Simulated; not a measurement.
Base system: BN in the zinc blende structure (space group F-43m, No. 216; a = 3.605 Å).

Modification: every B is replaced by Be, then cell and atoms are relaxed.

Levels (PAW, earlier PAW set): PBEsol (420 eV, no spin-orbit coupling); r2SCAN (500 eV, no spin-orbit coupling).

The geometry is relaxed with PBEsol.

PBEsol pressure: 0.0 GPa

Q: How does going to r2SCAN change the pressure?

A: The pressure goes from zero to 1.3 GPa.

Single points use the geometry relaxed with PBEsol. Their cutoffs differ, which shifts pressures a little. Stability against distortions was not tested. As relaxed here, BeN is a hypothetical phase, not in the database extracts checked. The final runs are not spin-polarised. An odd electron count without spin: BeN.
